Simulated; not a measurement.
Take Mg2Sn (space group Fm-3m, No. 225; a = 6.746 Å) as the base.

It is then changed as follows: cell and atoms relaxed at a pressure of 1.8 GPa.

Levels (PAW): PBEsol (420 eV, scalar-relativistic without spin-orbit coupling); r2SCAN (500 eV, no SOC).

The geometry is relaxed with PBEsol.

PBEsol band gap: zero
PBEsol gap character: absent
PBEsol pressure: 1.8 GPa

### Question
Predict the band gap, gap character, pressure and hole mass from r2SCAN.

### Answer
The band gap changes from zero to 0.28 eV; the gap character becomes indirect, Γ → X (PBEsol: absent); the pressure grows by 0.5 GPa to 2.3 GPa; the hole mass (degenerate bands, along [100]) amounts to 0.13, 0.24, 0.24 mₑ (at Γ).

Single points use the geometry relaxed with PBEsol. Their cutoffs differ, which shifts pressures a little. Load acts through the strain it causes; cell and atoms are relaxed under it. Effective masses come from finite differences of ±0.01 Å⁻¹. Stability against distortions was not tested.
